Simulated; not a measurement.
# HgS, pressure series

Start from HgS in the zinc blende structure (space group F-43m, No. 216; a = 5.928 Å).

Cell and atoms are relaxed at each pressure.

Computed with r2SCAN (PAW, no spin-orbit coupling).

Notes on the quantities. enthalpy: H = E + PV relative to the base's energy.

```
case                 density       enthalpy
----------------  ----------  -------------
base              7.42 g/cm³              –
pressure −2 GPa   7.14 g/cm³  -0.33 eV/atom
pressure −1 GPa   7.29 g/cm³  -0.16 eV/atom
pressure 0.3 GPa  7.45 g/cm³  +0.05 eV/atom
pressure 0.7 GPa  7.50 g/cm³  +0.11 eV/atom
pressure 1.5 GPa  7.60 g/cm³  +0.24 eV/atom
pressure 3 GPa    7.76 g/cm³  +0.48 eV/atom
pressure 5 GPa    7.97 g/cm³  +0.78 eV/atom
pressure 7.5 GPa  8.20 g/cm³  +1.16 eV/atom
pressure 10 GPa            ?  +1.52 eV/atom
```

Problem. What belongs in the blanks?

Solution. 
- pressure 10 GPa, density: 8.41 g/cm³

A case with no gap was solved on a k-mesh chosen for an insulator, which is coarse for it. Load acts through the strain it causes; cell and atoms are relaxed under it. No phonon test of stability was made. Zinc blende HgS (metacinnabar) is metastable at ambient conditions, where the denser cinnabar is the stable phase; other phases were not computed, so the compressed cells here are metastable ones. The final runs are not spin-polarised.
